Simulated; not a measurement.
# Fermi-surface data of FeNi (P4/mmm)

```
FeNi
1.0
    2.46467     0.00000     0.00000
    0.00000     2.46467     0.00000
    0.00000     0.00000     3.53775
Fe Ni
1 1
Direct
  0.00000   0.00000   0.00000
  0.50000   0.50000   0.50000
```
The run started spin-polarised and ended ferromagnetic.

All values below come from r2SCAN, rigid bands (plane waves, PAW, scalar-relativistic). Condition of this run: functional r2SCAN on the same cell. How the cell was made: cell and atoms relaxed with PBEsol.

The density of states at the Fermi level comes out as 1.11 states/(eV·cell), both spins. The bare Sommerfeld coefficient is 1.31 mJ/(mol of atoms·K²), the drude plasma energy is 7.4 (x), 7.4 (y), 7.2 (z) eV and the root-mean-square Fermi velocity is 6.3e5 m/s. The resistivity times τ is 8.8 (x), 8.8 (y), 9.5 (z) ×10⁻²² Ω·m·s. The spin polarisation of the density of states is -0.52 and the spin polarisation of the conductivity (equal τ) is 0.33.

A metal at this level (no band gap); rigid bands, thermally averaged at 300 K, both spins. The ferromagnetic order is imposed at its 0 K moment, whatever the Curie temperature. Spin-orbit coupling is left out. τ is one relaxation time for all states.

Formula and space group known from diffraction (Crystallography Open Database), not checked to be the room-temperature form: FeNi (P4/mmm).
